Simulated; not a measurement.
Cell of (CdS)7/(MgSe)7 wurtzite (11-20) superlattice on CdS (MgSe held in this type, which need not be the stable form), relaxed at this level with a, b, angles of the cell held:

```yaml
crystal:
  lattice:
    - [7.26807, 0.00000, 0.00000]
    - [0.00000, 6.82890, 0.00000]
    - [0.00000, 0.00000, 29.71279]
  atoms:
    - { symbol: Cd, position: [0.99655, 0.00707, 0.00173] }
    - { symbol: S, position: [0.00355, 0.38356, 0.00074] }
    - { symbol: Cd, position: [0.67012, 0.50707, 0.00173] }
    - { symbol: S, position: [0.66312, 0.88356, 0.00074] }
    - { symbol: Cd, position: [0.49826, 0.00718, 0.07170] }
    - { symbol: S, position: [0.50176, 0.38379, 0.07215] }
    - { symbol: Cd, position: [0.16841, 0.50718, 0.07170] }
    - { symbol: S, position: [0.16491, 0.88379, 0.07215] }
    - { symbol: Cd, position: [0.99896, 0.00746, 0.14273] }
    - { symbol: S, position: [0.00117, 0.38413, 0.14241] }
    - { symbol: Cd, position: [0.66771, 0.50746, 0.14273] }
    - { symbol: S, position: [0.66550, 0.88413, 0.14241] }
    - { symbol: Cd, position: [0.49944, 0.00706, 0.21321] }
    - { symbol: S, position: [0.50065, 0.38371, 0.21321] }
    - { symbol: Cd, position: [0.16723, 0.50706, 0.21321] }
    - { symbol: S, position: [0.16602, 0.88371, 0.21321] }
    - { symbol: Cd, position: [0.99896, 0.00746, 0.28368] }
    - { symbol: S, position: [0.00117, 0.38413, 0.28400] }
    - { symbol: Cd, position: [0.66771, 0.50746, 0.28368] }
    - { symbol: S, position: [0.66550, 0.88413, 0.28400] }
    - { symbol: Cd, position: [0.49826, 0.00718, 0.35471] }
    - { symbol: S, position: [0.50176, 0.38379, 0.35426] }
    - { symbol: Cd, position: [0.16841, 0.50718, 0.35471] }
    - { symbol: S, position: [0.16491, 0.88379, 0.35426] }
    - { symbol: Cd, position: [0.99655, 0.00707, 0.42468] }
    - { symbol: S, position: [0.00355, 0.38356, 0.42567] }
    - { symbol: Cd, position: [0.67012, 0.50707, 0.42468] }
    - { symbol: S, position: [0.66312, 0.88356, 0.42567] }
    - { symbol: Mg, position: [0.50587, 0.98995, 0.49496] }
    - { symbol: Se, position: [0.49774, 0.36915, 0.49726] }
    - { symbol: Mg, position: [0.16080, 0.48995, 0.49496] }
    - { symbol: Se, position: [0.16893, 0.86915, 0.49726] }
    - { symbol: Mg, position: [0.00117, 0.99138, 0.56877] }
    - { symbol: Se, position: [0.00203, 0.37074, 0.56815] }
    - { symbol: Mg, position: [0.66550, 0.49138, 0.56877] }
    - { symbol: Se, position: [0.66463, 0.87074, 0.56815] }
    - { symbol: Mg, position: [0.50069, 0.99078, 0.64062] }
    - { symbol: Se, position: [0.50277, 0.37039, 0.64100] }
    - { symbol: Mg, position: [0.16598, 0.49078, 0.64062] }
    - { symbol: Se, position: [0.16390, 0.87039, 0.64100] }
    - { symbol: Mg, position: [0.00014, 0.99122, 0.71321] }
    - { symbol: Se, position: [0.00335, 0.37085, 0.71321] }
    - { symbol: Mg, position: [0.66653, 0.49122, 0.71321] }
    - { symbol: Se, position: [0.66332, 0.87085, 0.71321] }
    - { symbol: Mg, position: [0.50069, 0.99078, 0.78579] }
    - { symbol: Se, position: [0.50277, 0.37039, 0.78541] }
    - { symbol: Mg, position: [0.16598, 0.49078, 0.78579] }
    - { symbol: Se, position: [0.16390, 0.87039, 0.78541] }
    - { symbol: Mg, position: [0.00117, 0.99138, 0.85764] }
    - { symbol: Se, position: [0.00203, 0.37074, 0.85826] }
    - { symbol: Mg, position: [0.66550, 0.49138, 0.85764] }
    - { symbol: Se, position: [0.66463, 0.87074, 0.85826] }
    - { symbol: Mg, position: [0.50587, 0.98995, 0.93145] }
    - { symbol: Se, position: [0.49774, 0.36915, 0.92915] }
    - { symbol: Mg, position: [0.16080, 0.48995, 0.93145] }
    - { symbol: Se, position: [0.16893, 0.86915, 0.92915] }
```

All values below come from PBE (plane waves to 420 eV, PAW). No spin–orbit coupling. Its k-point mesh 4×4×1, Fermi–Dirac width 0.01 eV.

### Question
Give the plane-averaged electrostatic potential energy of an electron along the normal (the smooth PAW potential), about its mean over the cell.

### Answer
```
z (Å) | V (eV)
    0.000 |  -2.78
    0.297 | ### -2.23
    0.446 | ######## -1.35
    0.743 | ##################### 1.29
    1.040 | ############################# 2.96
    1.189 | ############################# 2.83
    1.486 | ################## 0.76
    1.783 | ###### -1.75
    1.931 | ## -2.46
    2.228 |  -2.74
    2.526 | ####### -1.52
    2.674 | ############# -0.32
    2.971 | ########################## 2.30
    3.268 | ############################# 2.94
    3.417 | ########################## 2.21
    3.714 | ############ -0.44
    4.011 | ## -2.37
    4.160 |  -2.74
    4.457 | ## -2.39
    4.754 | ############ -0.47
    4.903 | ################### 0.92
    5.200 | ############################# 2.90
    5.497 | ########################## 2.31
    5.645 | #################### 1.12
    5.943 | ####### -1.49
    6.240 |  -2.73
    6.388 |  -2.78
    6.685 | ##### -1.76
    6.983 | ################## 0.73
    7.131 | ######################### 2.02
    7.428 | ############################## 2.99
    7.725 | ##################### 1.31
    8.022 | ######## -1.34
    8.171 | ### -2.22
    8.468 |  -2.78
    8.765 | ##### -1.86
    8.914 | ########## -0.80
    9.211 | ######################## 1.89
    9.508 | ############################## 3.04
    9.657 | ########################### 2.56
    9.954 | ############### 0.07
   10.251 | #### -2.14
   10.399 | # -2.66
   10.697 | # -2.59
   10.994 | ######### -0.97
   11.142 | ################ 0.37
   11.439 | ############################ 2.66
   11.737 | ############################ 2.62
   11.885 | ####################### 1.64
   12.182 | ######### -1.02
   12.479 | # -2.60
   12.628 |  -2.79
   12.925 | #### -2.08
   13.222 | ############### 0.13
   13.371 | ###################### 1.50
   13.668 | ############################## 3.00
   13.965 | ######################## 1.97
   14.114 | ################## 0.78
   14.411 | ###### -1.66
   14.708 |  -2.83
   14.856 | # -2.53
   15.154 | ########### -0.65
   15.451 | ###################### 1.48
   15.599 | ########################### 2.39
   15.896 | ############################## 3.00
   16.193 | ###################### 1.43
   16.342 | ################ 0.33
   16.639 | ##### -1.89
   16.936 |  -2.76
   17.085 | ### -2.31
   17.382 | ############# -0.23
   17.679 | ######################### 2.05
   17.828 | ############################# 2.83
   18.125 | ############################ 2.73
   18.422 | ################## 0.78
   18.570 | ############ -0.41
   18.868 | ## -2.43
   19.165 | # -2.58
   19.313 | ##### -1.81
   19.610 | ################# 0.44
   19.908 | ########################### 2.50
   20.056 | ############################## 3.04
   20.353 | ########################## 2.35
   20.650 | ############### 0.21
   20.799 | ######### -0.96
   21.096 | # -2.66
   21.393 | ### -2.24
   21.542 | ######## -1.28
   21.839 | #################### 1.04
   22.136 | ############################# 2.86
   22.433 | ############################ 2.71
   22.582 | ######################## 1.84
   22.879 | ############ -0.39
   23.176 | ## -2.41
   23.325 |  -2.80
   23.622 | ##### -1.84
   23.919 | ################# 0.45
   24.067 | ###################### 1.59
   24.364 | ############################## 3.04
   24.662 | ########################## 2.31
   24.810 | ##################### 1.28
   25.107 | ######### -1.08
   25.404 | # -2.69
   25.553 | # -2.71
   25.850 | ######### -1.15
   26.147 | #################### 1.13
   26.296 | ######################### 2.15
   26.593 | ############################## 3.06
   26.890 | ####################### 1.75
   27.039 | ################## 0.75
   27.336 | ####### -1.44
   27.633 |  -2.80
   27.781 | # -2.66
   28.079 | ########## -0.84
   28.376 | ####################### 1.66
   28.524 | ############################ 2.61
   28.821 | ############################ 2.74
   29.119 | ################# 0.53
   29.267 | ########## -0.82
   29.564 | ## -2.50
```
